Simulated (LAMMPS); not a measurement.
Interface speed of Au (fcc) against its melt at 940 K on three faces.

Model: classical MD, pair style meam, file library.meam (library.meam-Au), run in LAMMPS.

| face | speed |
|---|---|
| 001 | 23.1 ± 0.8 m/s |
| 110 | 17.2 ± 0.4 m/s |
| 111 | 13.4 ± 0.4 m/s |

Caution: the potential MEAM library.meam-Au is a first-neighbour MEAM set with a 4 Å cutoff, used here without a parameter file and away from the static properties it was fitted to.

Uncertainties are statistical and leave out the potential's own error.
